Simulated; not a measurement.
The parent structure is FeS₂ (space group Pa-3, No. 205; a = 5.404 Å; non-magnetic). Axes: x, y, z lie along the cube axes.

All numbers come from PBE, no spin-orbit coupling, earlier PAW set.

For the base:

| Quantity | Value |
|---|---|
| Shortest interatomic distance | 2.197 Å |
| Pressure | -0.01 GPa |

The change: tensile biaxial strain of 0.48 % in the plane normal to [111], as in epitaxy on a mismatched substrate; the out-of-plane cell vector and the atoms relax.

**Question.** What does the calculation give for the energy relative to the base after the change?

**Answer.** The energy rises by 0.6 meV/atom.

**Question.** What does the calculation give for the shortest interatomic distance after the change?

**Answer.** The shortest interatomic distance falls by 0.0047 Å to 2.193 Å.

**Question.** Estimate the effect on the out-of-plane strain.

**Answer.** The out-of-plane strain comes out as -0.26 %.

**Question.** Estimate the effect on the pressure.

**Answer.** The pressure (mean of the normal stresses, compression positive) falls by 1.07 GPa, from -0.01 GPa to -1.08 GPa.

No phonon test of stability was made. Seeded moments were not kept for the base. The final runs are not spin-polarised.
